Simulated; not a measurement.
A run: La2O3 with a change (O → S); PBE, PAW, 420 eV (without spin-orbit coupling), earlier PAW set.

Input:

Input:
```yaml
crystal:
  lattice:
    - [4.6536512437, 0, 0]
    - [-2.3268256219, 4.0301801974, 0]
    - [0, 0, 7.1688318874]
  atoms:
    - { symbol: La, position: [0.3333333333, 0.6666666667, 0.240422236] }
    - { symbol: La, position: [0.6666666667, 0.3333333333, 0.759577764] }
    - { symbol: S, position: [0, 0, 0] }
    - { symbol: S, position: [0.3333333333, 0.6666666667, 0.6473868967] }
    - { symbol: S, position: [0.6666666667, 0.3333333333, 0.3526131033] }
basis: { ecutwfc: 420, ecutrho_ratio: 4, xc_grid: 2, fft_grid_basis: typed }
kpoints: { mp_grid: { grid: [8, 8, 5] } }
hamiltonian:
  xc: pbe
  dispersion: none
  pseudopotentials: { paw: { folder: ./paw }, kind: paw }
scf: { occupations: { method: fermi_dirac, width: 0.05 }, convergence: { dr2_threshold: 0.0000000005 } }
output: { forces: true, stress: true }
checkpoint: { write: state.ck, write_every: 1000 }
```

Output (explanatory and most iteration lines left out):

```
Pseudopotential: La, paw, valence charge 11
Pseudopotential: S, paw, valence charge 6
Crystal: 5 atoms, lattice volume = 134.452 Å³
Basis set: ecut = 420 eV, 2657 PW (Γ), exchange–correlation on 64×64×96 points (8 copies of the dense FFT grid, shifted against one another)
Bands: 25, of which v1, the nominal top of the filled ones, is band 20 counted from 1 (19 counted from 0)
Symmetry: 12 space group operations
Space group: P-3m1 (ITA 164), of the structure as read, at distance tolerance 5.1e-5 Å
k-points: 40 of 320
Functional: x = pbe(κ = 0.804, μ = 0.2195149727645171), c = pbe(β = 0.06672455060314922)
SCF iter   1: F=—  HF=-15217.872590 eV  |F-HF|=—  |Δ(HF+E_count)|=         —  Δρ=2.61e-2  dr2=1.45e0  ethr=3.10e-3  ⟨swp⟩=6.7  Hψ=4834  notcnv=0
SCF iter   2: F=—  HF=-15217.610408 eV  |F-HF|=—  |Δ(HF+E_count)|=   2.62e-1  Δρ=1.45e-2  dr2=4.20e-1  ethr=3.10e-3  ⟨swp⟩=6.2  Hψ=2703  notcnv=0
SCF 1 converged in 11 iterations: F = -15217.585165 eV  dr2 = 6.24e-11
SCF converged after 11 iterations
Free energy (F): -15217.585165 eV
Internal energy: -15217.585165 eV  (E = F + TS)
E sigma→0 (E₀):  -15217.585165 eV
Fermi energy:    8.604760 eV
--- Forces (eV/Å), atoms counted from 1 ---
  atom   1  La     0.00000000     0.00000000     0.00005089
  atom   2  La    -0.00000000     0.00000000    -0.00005089
  atom   3  S      0.00000000     0.00000000    -0.00000000
  atom   4  S     -0.00000000     0.00000000    -0.00002223
  atom   5  S      0.00000000    -0.00000000     0.00002223
--- Stress (GPa, compression-positive) ---
       -0.000535       0.000000       0.000000
        0.000000      -0.000535      -0.000000
        0.000000      -0.000000      -0.003819
  P = ⅓ Tr σ = -0.0016 GPa (-0.016 kbar)
```

Whether these cells are dynamically stable was not tested. The cell was made from La2O3 by this change: O → S; the result is a hypothetical phase, not in the database extracts checked.
